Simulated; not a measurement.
CdIn2Te4: response to strain

Take CdIn$_{2}$Te$_{4}$ (space group I-4, No. 82; a = 6.234 Å, c = 12.420 Å) as the base. Axes: x, y, z lie along a, b, c of the conventional cell.

Strains are applied to the cell and any free atomic positions relax; under biaxial strain the out-of-plane vector relaxes too.

Level of theory: PBEsol/PAW, no spin-orbit coupling.

Notes on the quantities. energy relative to the base: free energy F.

```csv
"biaxial strain, plane normal [001], relaxed out of plane (%)",energy relative to the base (meV/atom)
-3,7.4
-2.25,?
-1.5,1.7
-0.75,0.4
0,0.0
```

Question: Fit ΔE = Aε² + Bε³ (ε in %) to the rows shown and predict the withheld row.

Answer: Least squares on the printed values gives A = 0.687 and B = -0.045 meV/atom (largest residual 0.0 meV/atom); this predicts 4.0 meV/atom, and the run gives 4.0 meV/atom, in agreement.

Whether these cells are dynamically stable was not tested.
